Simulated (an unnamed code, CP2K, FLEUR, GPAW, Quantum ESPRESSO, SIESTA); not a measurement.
**One structure in several programs: Cd2Hg (I4/mmm, 3 atoms in the cell)**

Self-consistent single point, at a second geometry (lattice scaled by 0.98). First geometry:

```
CELL_PARAMETERS angstrom
     -1.98552     1.98552     4.24067
      1.98552    -1.98552     4.24067
      1.98552     1.98552    -4.24067
ATOMIC_POSITIONS crystal
  Cd 0.33421 0.33421 0.00000
  Cd 0.66579 0.66579 0.00000
  Hg 0.00000 0.00000 0.00000
```

Shared settings, as the unnamed code writes them: kpoints.mp_grid.grid = 10 10 10; scf.occupations.method = gaussian; scf.occupations.width = 0.272 eV. Potentials and cutoffs stand in the table.

```
code                                                                                                                                      model  ΔF from the first geometry (meV/atom)  pressure (GPa)  largest force (eV/Å)           cutoff
----------------  -----------------------------------------------------------------------------------------------------------------------------  -------------------------------------  --------------  --------------------  ---------------
SIESTA            GGA PBEsol, numerical atomic orbitals DZP, PseudoDojo PBEsol standard norm-conserving potentials (rewritten from UPF to PSML)                                  -21.3           -0.02                 0.048      grid 400 Ry
GPAW                                                                                      PBEsol, GPAW PAW datasets PBEsol (made by gpaw-setup)                                    9.0            3.13                 0.053           550 eV
unnamed                                                                                                         PBEsol, PAW files made with PBE                                   10.2            3.35                 0.057          default
CP2K                                                                 PBEsol, GPW, DZVP-MOLOPT-SR-GTH basis, GTH-PBE potentials (GTH_POTENTIALS)                                   22.4            5.12                 0.055      grid 500 Ry
Quantum ESPRESSO                                                                           PBEsol, GBRV 1.5 ultrasoft (PBESOL) pseudopotentials                                   12.6            3.41                 0.060            40 Ry
FLEUR                                                                           PBEsol, all-electron FLAPW (FLEUR), scalar-relativistic valence                                      –               –                 0.056  Kmax 4.1 1/bohr
```

A dash marks a value that a program does not give, or that is left out as unsure.

On the unnamed code's run: spin-orbit coupling is off.

The spread over the programs that give each value: ΔF from the first geometry within 43.7 meV/atom; pressure within 5.14 GPa; largest force within 0.012 eV/Å.

SIESTA and CP2K use small atom-centred bases, whose incompleteness enters pressures, forces and empty levels differently from a plane-wave cutoff. FLEUR treats all electrons, but the usual bases taken here (sphere radii, linearisation, local orbitals, empty states) were not tested for convergence, so the values are no reference for the others. The unnamed code's pressure is given at a fixed set of plane waves, as the other plane-wave codes print theirs; with its correction for the finite basis it is 3.39 GPa. In the pressure, SIESTA (by 3.37) and CP2K (by 1.77) lie more than 1 GPa from the median of the plane-wave programs.

The starting cell comes from a database of computed structures (which also holds hypothetical and non-ambient phases and stackings), without a prior relaxation at this level. Its lattice was rescaled by a random factor within 2.5 % of one. For this run, on top of that: lattice scaled by 0.98.

Left out of this page: Elk (stopped by limits of time or memory).

Keys are those of the unnamed code.
